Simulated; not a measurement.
A periodic model of amorphous germanium oxide (Ge$_{20}$O$_{40}$):

```xyz
60
Lattice="10.0887 0.0000 0.0000 0.0000 10.0887 0.0000 0.0000 0.0000 10.0887" Properties=species:S:1:pos:R:3 pbc="T T T"
Ge     9.4607     9.0096     8.8143
Ge     7.6958     7.3563     2.7208
Ge     9.6990     5.0909     1.9502
Ge     4.3362     6.8020     6.3587
Ge     2.6894     1.5015     3.9412
Ge     9.6735     1.8265     7.4002
Ge     0.3953     8.1569     1.6695
Ge     4.9344     9.9660     5.7883
Ge     6.0650     2.2688     0.8187
Ge     6.3402     2.2096     3.9656
Ge     7.1094     7.5804     5.8995
Ge     4.0549     3.9428     5.3006
Ge     6.7102     9.2722     0.2472
Ge     9.7142     2.5400     4.1141
Ge     2.4680     4.9173     7.8122
Ge     9.6102     6.2421     7.4688
Ge     4.3144     0.5172     8.9809
Ge     1.1951     3.0947     9.8522
Ge     2.2366     0.4414     1.1498
Ge     8.2021     3.9034     9.2674
O      6.0304     6.4878     6.8021
O     10.0154     9.3454     0.3788
O      8.3092     2.3725     8.4095
O      5.0710     9.1877     9.7305
O      6.8213     3.7804     0.2031
O      9.5280     2.6851     5.8830
O      5.7682     0.5983     4.3159
O      9.7049     4.0077     0.3702
O      6.6277     8.1309     1.5758
O      8.3140     5.3808     8.3627
O      1.0110     2.4805     8.2199
O      6.8132     7.1278     4.1899
O      4.8620     0.7926     7.3661
O      3.3241     6.4598     7.7968
O      0.8774     1.3340     3.8222
O      1.1703     1.9237     1.0463
O      7.7346     8.7040     9.0011
O      0.1130     4.1009     3.3106
O      9.2308     8.2496     2.9213
O      7.1455     0.8413     0.7655
O      5.7542     3.3722     5.1929
O      3.4035     3.6782     6.9572
O      1.8778     9.0060     2.0397
O      0.7266     6.3941     1.4733
O      4.0211     8.4050     5.7560
O      0.2288     7.5024     8.4874
O      3.2773     0.7040     5.3516
O      5.6500     2.7911     2.4353
O      3.9014     5.6853     5.0401
O      9.7622     0.0668     7.4883
O      2.9932     3.2549     4.0707
O      8.0685     5.7228     2.0424
O      8.8148     7.0730     6.1361
O      4.6526     2.0275     9.8854
O      0.8355     5.1398     7.0655
O      8.0885     2.1851     3.5416
O      2.3170     4.4169     9.5497
O      2.6282     0.2155     9.5110
O      3.3880     1.0116     2.3618
O      6.6614     9.2277     6.2323
```

The numbers are results of PBE, scalar-relativistic without spin-orbit coupling (plane waves to 420 eV, PAW), not measurements.

Preparation: random packing, a CHGNet melt and quench, and a DFT relaxation. O atoms were pushed apart under 1.9 Å during the dynamics, to hinder bonds among them. The hot cell started wider than the set density and was brought back towards it in steps. It is the lowest in DFT energy of 2 quenches. It is a model cell: composition and starting density were chosen by hand, and all elements were melted together. No dispersion term was used. A short ab initio anneal came between quench and relaxation. Its density started from a set value of 3.51 and ended at 3.38 g/cm³. The simulated quench (nominally 170 K/ps over its main leg) is rapid and tends to freeze in more defects than a deposited or slowly cooled glass has. Values belong to this one cell and scatter from quench to quench. The volume was free in the relaxation, at fixed shape. Stress components on the final sampling reach 1.1 GPa.

Neighbours within Ge-Ge 2.81 Å, Ge-O 2.10 Å, O-O 1.58 Å count as bonded. Two cations that share two anions don't count as bonded, nor two that share one unless they lie closer than Ge-Ge 2.57 Å.

Question: Give the coordination numbers, mean bond lengths and angles.

Answer: 
```yaml
Mean coordination of Ge by anions: 4.05 (19 with 4, 1 with 5)
Mean coordination of O: 2.02 (39 with 2, 1 with 3)
Mean Ge-O bond: 1.785 Å (spread 0.043 Å, 81 counted)
Bond angle at Ge: mean 109.2°, spread 10.0°
Bond angle at O: mean 126.5°, spread 7.9°
```

Question: Which atoms depart from the most common coordination of their element?

Answer: Ge8 has 5 (O45 1.81 Å, O33 1.83 Å, O27 1.84 Å, O47 1.90 Å, O60 1.93 Å); O28 has 3 (Ge3 1.92 Å, Ge20 1.92 Å, Ge18 1.92 Å).

Question: List the pairs of like atoms that count as bonded by the rules above.

Answer: There are none by these rules.
